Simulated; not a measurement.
The reference is Rb in the bcc (W type) structure (space group Im-3m, No. 229; a = 5.748 Å).

The values are results of r2SCAN, without spin-orbit coupling, not measurements.

One change was made to it. Results:

| quantity | base | after |
|---|---|---|
| volume per atom | 94.98 Å³ | 40.51 Å³ |
| mixing energy against bcc Rb and hypothetical bcc H, not H₂ molecules (to 0.01 eV only: unlike meshes or grids) | – | -0.50 eV/atom |
| band gap | zero | zero |

Q: Which of these changes matches the shifts?
A. x(H) = 0.25, 4 atoms, P4/mmm
B. x(H) = 0.5, 4 atoms, P2_1/m
C. x(H) = 0.75, 4 atoms, P2/m
D. x(H) = 0.333, 3 atoms, I4/mmm
E. x(H) = 0.75, 4 atoms, R-3m

A: D, x(H) = 0.333, 3 atoms, I4/mmm. For comparison, the mixing energy in the other runs: x(H) = 0.75, 4 atoms, P2/m gives -1.10 eV/atom; x(H) = 0.5, 4 atoms, P2_1/m gives -0.91 eV/atom; x(H) = 0.75, 4 atoms, R-3m gives -0.03 eV/atom; x(H) = 0.25, 4 atoms, P4/mmm gives -0.32 eV/atom.

These are small ordered cells, not random alloys; other orderings at the same x differ. The space groups named are those of the starting cells. Relaxation kept that symmetry or raised it (P2/m to Pmmm, P2_1/m to P4/nmm, R-3m to Im-3m); stability was not tested. In the P2/m run, two of the three H atoms paired into an H₂ unit (H–H 0.75 Å), which bcc H as the reference makes look like strong mixing. No spin polarisation for Rb2H (odd electron count).
